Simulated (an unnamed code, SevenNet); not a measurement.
For Y5Si3 (P6₃/mcm, No. 193; structure not from a measured cell), the machine-learned potential SevenNet-l3i5 (trained on PBE and PBE+U data) gives:

lattice parameter a: 8.461 Å
c axis length: 6.390 Å

Question: What does PBE-D4 (plane waves, PAW; the unnamed code) give for the same quantities?

Answer: 
- lattice constant a: 8.391 Å (decreases by 0.8 %)
- lattice parameter c: 6.302 Å (drops by 1.4 %)

Changes are worked out from the printed values.

Unless a cell is named, each level is at its own relaxed cell (SevenNet-l3i5 24.76, PBE-D4 24.02 Å³/atom).

Caveats: the relaxation could not lower the start's symmetry, so the cell can be a saddle point above a distorted one (SevenNet-l3i5, PBE-D4). The unnamed code's density-functional and Hartree–Fock values are scalar-relativistic unless marked +SOC, with PAW data made under PBE.
